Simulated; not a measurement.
# (Hf,Sn)O2: HfSn₃O₈

A 24-atom cell of (Hf,Sn)O2 started in the polar orthorhombic (Pca2_1) structure, site fractions Hf 0.250, Sn 0.750, short-range order 0.00 among the nearest mixed sites of the first mixed sublattice (0 is random, a negative value favours unlike neighbours), space group Pc at the end.

Computed with PBE (plane waves to 420 eV, PAW). No spin–orbit coupling. Its k-point mesh 4×2×4, Fermi–Dirac width 0.01 eV.

The volume per atom comes out as 12.40 Å³, the O–Sn bonds (within 1.22 times the sum of covalent radii) comes out as 2.098 Å on average, from 2.051 to 2.154 (36) and the Hf–O bonds (within 1.22 times the sum of covalent radii) is 2.110 Å on average, from 2.034 to 2.194 (12). The check of the structure type is not passed: over a tenth of the atoms count other neighbours than the ideal type within 1.2 times their shortest bond (scaled by covalent radii), so no mixing enthalpy is given. The PBE gap over the mesh and listed points off it is 1.86 eV.

```xyz
24
Lattice="5.8028 0.0000 -0.0066 0.0000 9.6959 0.0000 -0.0030 0.0000 5.2894" Properties=species:S:1:pos:R:3 pbc="T T T"
Sn     3.3697     3.6271     1.5328
Hf     3.3145     8.4831     1.5737
Sn     5.3145     3.6234     4.1806
Sn     5.3316     8.5034     4.2144
Sn     2.4131     1.2245     4.1839
Sn     2.4302     6.0404     4.2177
Sn     0.4683     1.2208     1.5361
Hf     0.4131     6.0607     1.5770
O      4.9873     4.7103     0.6432
O      4.9775     9.5836     0.6590
O      3.7552     4.7594     3.2624
O      3.7243     9.5960     3.2989
O      0.8538     0.0886     3.2657
O      0.8229     4.9479     3.3022
O      2.0859     0.1377     0.6465
O      2.0761     4.9603     0.6622
O      2.0454     2.3400     2.4548
O      2.1057     7.1176     2.4733
O      0.8252     2.3278    -0.1963
O      0.8553     7.1799    -0.1500
O      3.7267     2.5202    -0.1996
O      3.7568     7.3639    -0.1533
O      4.9468     2.5080     2.4515
O      5.0071     7.4263     2.4700
```
